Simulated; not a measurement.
Si_N in beta Si3N4: one set of geometries, relaxed with PBE, evaluated (PAW, plane waves to 420 eV, 500 eV under r2SCAN) with PBE, r2SCAN.

Cell and caveats: 84-site cell; 2×2×2 shifted k-points; start: the N(1) site; charged states image-corrected; energies good to tenths of an eV; flagged in the runs: a doubtful potential alignment, a host whose relaxation on this sampling wasn't shown to rest.

| quantity | PBE | r2SCAN |
|---|---|---|
| host gap (eV) | 4.25 | 4.90 |
| ε(+3/+2) above the VBM (eV) | not bound | not settled |
| ε(+2/+1) above the VBM (eV) | not bound | not settled |
| ε(+1/0) above the VBM (eV) | 2.58 | 2.77 |
| neutral formation energy against N2 molecule in a box, silicon (eV) | 7.42 | 7.71 |
| largest moment on one atom at charge 0 (μB) | 0.18 | 0.19 |

PBE narrows the gap by 0.65 eV against r2SCAN, the highest level run, and puts the level shown 0.19 eV lower above the valence-band maximum (from the rounded values).

"Not bound" means that the carrier spreads over host band states in this cell; a shallow level, bound over tens of ångströms, can't be resolved here.

The program is an electronic-structure code.
